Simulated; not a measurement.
Carrier doping in AlAs

The reference is AlAs in the wurtzite structure (space group P6_3mc, No. 186; a model cell, its experimental status unchecked).

```
CELL_PARAMETERS angstrom
      4.00540     0.00000     0.00000
     -2.00270     3.46878     0.00000
      0.00000     0.00000     6.58887
ATOMIC_POSITIONS crystal
  Al 0.66667 0.33333 0.99977
  Al 0.33333 0.66667 0.49977
  As 0.66667 0.33333 0.62543
  As 0.33333 0.66667 0.12543
```

Carriers are added at fixed cell with a uniform background; the Fermi–Dirac width is that of 300 K.

Level of theory: r2SCAN, no spin-orbit coupling.

Notes on the quantities. Fermi level from band edge: Fermi level relative to the doped band's edge (positive inside the band; to 0.05 eV).

```
variant                   gap between the host's bands  Fermi level from band edge                   gap character
------------------------  ----------------------------  --------------------------  ------------------------------
undoped                                        2.14 eV                           –                 indirect, Γ → M
electrons 1.0×10^21 cm⁻³                           ___                    +0.15 eV                 indirect, Γ → M
electrons 7.0×10^21 cm⁻³                           ___                    +0.60 eV  indirect, Γ → L–M (20 % along)
electrons 1.0×10^22 cm⁻³                           ___                    +0.75 eV  indirect, Γ → L–M (20 % along)
holes 1.0×10^21 cm⁻³                           2.16 eV                    +0.25 eV  indirect, Γ → L–M (20 % along)
holes 7.0×10^21 cm⁻³                           2.31 eV                    +0.75 eV  indirect, Γ → L–M (20 % along)
holes 1.0×10^22 cm⁻³                               ___                    +0.90 eV  indirect, Γ → L–M (20 % along)
```

Q: Complete the table.

A: 
- electrons 1.0×10^21 cm⁻³, gap between the host's bands: 2.12 eV
- electrons 7.0×10^21 cm⁻³, gap between the host's bands: 2.03 eV
- electrons 1.0×10^22 cm⁻³, gap between the host's bands: 1.97 eV
- holes 1.0×10^22 cm⁻³, gap between the host's bands: 2.39 eV

Carriers are added with a uniform compensating background; total energy and stress of such cells depend on the potential's zero and are not compared; many-body gap narrowing is missing at this level. Whether these cells are dynamically stable was not tested. This is not the structure that AlAs has at room temperature and ambient pressure.
